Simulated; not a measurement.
**Worked energetics: Cu(111)**

Cu(111), 3 layers, surface cell 7.6 x 7.6 Å, 4x4x1 k points. These are PBE-D3(BJ) (plane waves to 420 eV, PAW) values and carry that method's errors. The slab states were run without spin polarisation. No Hubbard U. Static barriers from climbing-image NEB or a saddle search; ends from one prepared geometry each; cell and mesh not converged. A partial Hessian shows a single imaginary mode at the top, within the atoms moved.

Consider this step: CH4 dissociates at its C-H bond, C on Cu and H on Cu (ending with Cu(0)-H(a1), Cu(6)-H(a1), Cu(12)-C(a0), Cu(15)-C(a0), Cu(15)-H(a1), Cu(21)-C(a0)).

Total energies of the cell in eV (only differences have meaning):

| state | energy (eV) |
|---|---|
| start | -179198.172 |
| top of the barrier | -179196.723 |
| end | -179197.496 |

Work out the barrier, the reaction energy, the back barrier, the rate at 473 K and the temperature at which it reaches one per second, for an assumed prefactor of 1e13 per second.

Barrier = -179196.723 - (-179198.172) = 1.45 eV. Reaction energy = -179197.496 - (-179198.172) = +0.68 eV. Back barrier = -179196.723 - (-179197.496) = 0.77 eV.
With an assumed prefactor of 1e13 per second, the rate at 473 K (kT = 0.0408 eV) is 1e13 x exp(-1.45 / 0.0408) = about 10^-2.4 per second, and it reaches one per second at T = 1.45 / (8.617e-5 x ln 1e13) = about 560 K. This rate is for a molecule that stays adsorbed, which desorption can pre-empt. A hydrogen atom moves in this step, so zero-point energy and tunnelling, left out here, usually make it faster, above all at low temperature.
